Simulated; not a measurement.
Start of a relaxation of tetragonal HfO2 (1 1 0) on alpha cristobalite (0 0 1), 1 Si on Hf sites at each interface, 2 anions of the cut taken off so that formal charges cancel (film strained to the substrate, faces as cut), prepared with a machine-learned potential:

```
CELL_PARAMETERS angstrom
      5.08305     0.00000     0.09787
      0.00000     5.08305     0.08507
      3.05165    -2.10070    25.41009
ATOMIC_POSITIONS crystal
  Si 0.21121 0.34272 0.15795
  Si 0.90524 0.85335 0.01722
  Si 0.76496 0.36619 0.08604
  Si 0.20243 0.86564 0.23039
  O  0.12938 0.59040 0.20020
  O  0.46752 0.41943 0.11682
  O  0.87590 0.63925 0.06176
  O  0.96172 0.27336 0.12625
  O  0.28019 0.08612 0.18796
  O  0.75231 0.12801 0.04015
  Si 0.00162 0.41769 0.44704
  Si 0.65032 0.92241 0.30272
  Si 0.55035 0.44503 0.37487
  Si 0.03663 0.93249 0.51679
  O  0.93413 0.65398 0.49281
  O  0.25314 0.50266 0.40528
  O  0.66069 0.70632 0.34606
  O  0.74721 0.36794 0.41595
  O  0.94755 0.96501 0.27212
  O  0.06939 0.14346 0.47140
  O  0.45674 0.81727 0.26051
  O  0.53837 0.20327 0.33043
  Si 0.59689 0.42288 0.63920
  Hf 0.17564 0.09852 0.61074
  O  0.85573 0.05661 0.57187
  O  0.31175 0.90105 0.54378
  O  0.42086 0.41770 0.59177
  Hf 0.07303 0.59263 0.71587
  Hf 0.56314 0.00456 0.73155
  O  0.46488 0.65991 0.68369
  O  0.48115 0.14457 0.66343
  O  0.96746 0.94430 0.68785
  O  0.91319 0.43363 0.64776
  Hf 0.42349 0.51508 0.82023
  Hf 0.92552 0.98392 0.83341
  O  0.75746 0.70804 0.77119
  O  0.71767 0.22190 0.79312
  O  0.24683 0.81625 0.77945
  O  0.27602 0.32354 0.75676
  Si 0.92864 0.51274 0.92584
  Hf 0.38339 0.06403 0.92699
  O  0.08656 0.68841 0.87828
  O  0.24062 0.19286 0.85894
  O  0.59301 0.79884 0.86954
  O  0.73342 0.27751 0.90463
  O  0.74903 0.73368 0.96697
  O  0.20816 0.90122 0.99069
  O  0.15426 0.37987 0.95461
```

Method: PBE (plane waves to 420 eV, PAW). No spin–orbit coupling; the runs are not spin-polarised. Its k-point mesh 5×5×1, Fermi–Dirac width 0.05 eV.

Held fixed: cell quantities a, b, gamma; free forces relaxed under 0.04 eV/Å.

Problem. What does it relax into, and how much energy is released?

Solution. The energy falls by 0.122 eV, and the end has space group P1.

```
CELL_PARAMETERS angstrom
      5.08168    -0.00089     0.15344
      0.00018     5.08317     0.07759
      3.32886    -2.13815    25.41749
ATOMIC_POSITIONS crystal
  Si 0.21525 0.34737 0.15948
  Si 0.91525 0.84785 0.01795
  Si 0.77782 0.36159 0.08738
  Si 0.18613 0.87197 0.23204
  O  0.11848 0.60072 0.19976
  O  0.48071 0.42168 0.11935
  O  0.88812 0.63396 0.06241
  O  0.97681 0.26700 0.12616
  O  0.28100 0.09707 0.19121
  O  0.76071 0.12304 0.04170
  Si 0.96837 0.42416 0.44855
  Si 0.62561 0.92260 0.30454
  Si 0.52179 0.44975 0.37697
  Si 0.02103 0.93836 0.51648
  O  0.91286 0.65393 0.49658
  O  0.21818 0.51372 0.40570
  O  0.64401 0.70472 0.34705
  O  0.70643 0.38334 0.42029
  O  0.92116 0.97235 0.27217
  O  0.03387 0.14234 0.47010
  O  0.42846 0.81477 0.26397
  O  0.51304 0.20112 0.33401
  Si 0.61768 0.42213 0.63578
  Hf 0.20087 0.09872 0.60766
  O  0.85851 0.06613 0.57370
  O  0.30917 0.91074 0.53780
  O  0.43930 0.42268 0.58915
  Hf 0.09127 0.58414 0.71413
  Hf 0.58017 0.00205 0.72966
  O  0.48290 0.66619 0.67981
  O  0.48498 0.15626 0.66287
  O  0.98394 0.93899 0.68580
  O  0.93120 0.42639 0.64723
  Hf 0.43423 0.50888 0.81920
  Hf 0.93509 0.97893 0.83209
  O  0.76931 0.70094 0.76941
  O  0.73094 0.21606 0.79138
  O  0.26059 0.81320 0.77756
  O  0.28798 0.32001 0.75646
  Si 0.93544 0.50760 0.92563
  Hf 0.38905 0.06261 0.92660
  O  0.08979 0.67906 0.87662
  O  0.24577 0.18585 0.85888
  O  0.59809 0.79540 0.86868
  O  0.73578 0.27522 0.90497
  O  0.76297 0.73169 0.96768
  O  0.22082 0.89878 0.99138
  O  0.15386 0.37422 0.95491
```
